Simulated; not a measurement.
Worked example: self-consistent single point of a defect of Sn (1 atoms in the cell) in the unnamed code.

Method: LDA (PW92), default PAW files made with PBE (plane waves; the unnamed code).

The change in words: 2 x 1 x 1 supercell, one Sn atom taken out, nothing relaxed; kpoints.mp_grid.grid: 13 13 13 → 7 13 13. Reference geometry (body-centred tetragonal Sn, I4/mmm, not the β-tin of ambient conditions):
```xyz
1
Lattice="-2.0231 2.0231 1.6558 2.0231 -2.0231 1.6558 2.0231 2.0231 -1.6558" Properties=species:S:1:pos:R:3 pbc="T T T"
Sn     0.0000     0.0000     0.0000
```

Reference input (self-consistent single point, DFT, LDA (PW92), plane waves, default PAW files made with PBE): basis.ecutwfc = 30.9 Ry; kpoints.mp_grid.grid = 13 13 13; hamiltonian.xc = lda; hamiltonian.pseudopotentials = {kind: paw} (the program's default PAW files); scf.occupations.method = gaussian; scf.occupations.width = 0.0073 Ry. This run's input differs from it in these lines:

Unnamed-code input:
```diff
@@ -3,3 +3,3 @@
   lattice:
-    - [-2.023102, 2.023102, 1.655778]
+    - [-4.046204, 4.046204, 3.311556]
     - [2.023102, -2.023102, 1.655778]
@@ -7,3 +7,3 @@
   atoms:
-    - { symbol: Sn, position: [0.000000, 0.000000, 0.000000] }
+    - { symbol: Sn, position: [0.500000, 0.000000, 0.000000] }
 basis:
@@ -11,3 +11,3 @@
 kpoints:
-  mp_grid: { grid: [13, 13, 13] }
+  mp_grid: { grid: [7, 13, 13] }
 hamiltonian:
```

Output (repeated stretches shortened):

```
SCF iter   1: F=—  HF=-5878.546367 eV  |F-HF|=—  |Δ(HF+E_count)|=         —  Δρ=4.53e-3  dr2=5.97e-3  ethr=1.77e-3  ⟨swp⟩=5.3  Hψ=41388  notcnv=0
all-band conjugate gradients solve this SCF's bands
preconditioner: auto → LDOS
SCF iter   2: F=—  HF=-5878.544849 eV  |F-HF|=—  |Δ(HF+E_count)|=   1.52e-3  Δρ=1.06e-3  dr2=5.13e-4  ethr=4.26e-5  ⟨swp⟩=2.8  Hψ=15829  notcnv=0
SCF iter   3: F=—  HF=-5878.544682 eV  |F-HF|=—  |Δ(HF+E_count)|=   1.67e-4  Δρ=5.02e-4  dr2=8.55e-5  ethr=3.66e-6  ⟨swp⟩=2.0  Hψ=10662  notcnv=0
SCF iter   4: F=—  HF=-5878.544647 eV  |F-HF|=—  |Δ(HF+E_count)|=   3.42e-5  Δρ=1.13e-4  dr2=5.08e-6  ethr=6.10e-7  ⟨swp⟩=2.0  Hψ=9950  notcnv=0
SCF iter   5: F=—  HF=-5878.544648 eV  |F-HF|=—  |Δ(HF+E_count)|=   5.33e-7  Δρ=2.25e-5  dr2=2.99e-7  ethr=3.63e-8  ⟨swp⟩=2.4  Hψ=10653  notcnv=0
SCF iter   6: F=-5878.544648 eV  HF=-5878.544648 eV  |F-HF|=8.84e-10  |Δ(HF+E_count)|=   6.32e-8  Δρ=3.08e-6  dr2=8.67e-9  ethr=7.14e-10  ⟨swp⟩=6.1  Hψ=28612  notcnv=0
SCF 1 converged in 6 iterations: F = -5878.544648 eV  dr2 = 8.67e-9
Free energy (F): -5878.544648 eV
Internal energy: -5878.538810 eV  (E = F + TS)
E sigma→0 (E₀):  -5878.541729 eV
Entropy (-TS):   -0.005838 eV (-5.838 meV/atom)
Fermi energy:    3.100600 eV
--- Forces (eV/Å), atoms counted from 1 ---
  atom   1  Sn     0.00000000     0.00000000     0.00000000
--- Stress (GPa, compression-positive) ---
       -7.109018      -0.009095      -0.009720
       -0.009095      -5.012124       2.861702
       -0.009720       2.861702      -3.845234
  P = ⅓ Tr σ = -5.3221 GPa (-53.221 kbar)
  The stress holds the Pulay correction. Without it, at fixed plane waves, as pw.x and ABINIT print it: P = -5.3311 GPa
```

The run converged in 6 iterations. Against the reference run the free energy goes up by 938 meV/atom. With one of the two atoms taken out, half of all sites are empty, so this is the cost of a half-empty lattice and not the formation energy of an isolated vacancy, which needs a much larger supercell.

The starting cell comes from a database of computed structures (which also holds hypothetical and non-ambient phases and stackings), without a prior relaxation at this level. Its lattice was rescaled by up to half a per cent.

The mesh has a lower symmetry than the crystal, so small forces and shears that the space group forbids can appear.
